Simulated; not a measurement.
The parent structure is WO3 (space group P6/mmm, No. 191; a = 7.4423 Å, c = 3.8261 Å).

All numbers come from Kohn–Sham DFT with the PBE functional, run with PAW and 420 eV plane waves, spin-orbit coupling left out.

One change was made to it. Results:

The smallest direct gap goes up by 0.02 eV, from 1.39 eV to 1.41 eV; the volume per atom drops by 0.128 Å³ to 15.17 Å³; the electron mass stays 0.16 mₑ along c, 0.34 mₑ across (at Γ).

Which change produced these results?
(A) pressure 0.3 GPa
(B) pressure 10 GPa
(C) pressure 1.5 GPa

C, pressure 1.5 GPa. For comparison, the volume per atom in the other runs: pressure 10 GPa gives 14.51 Å³; pressure 0.3 GPa gives 15.27 Å³.

Spin-orbit coupling, missing from the scalar runs, can matter with W. Load acts through the strain it causes; cell and atoms are relaxed under it. Masses are band curvatures over ±0.01 Å⁻¹ around the edge. Whether these cells are dynamically stable was not tested. No other phases were tried under pressure.
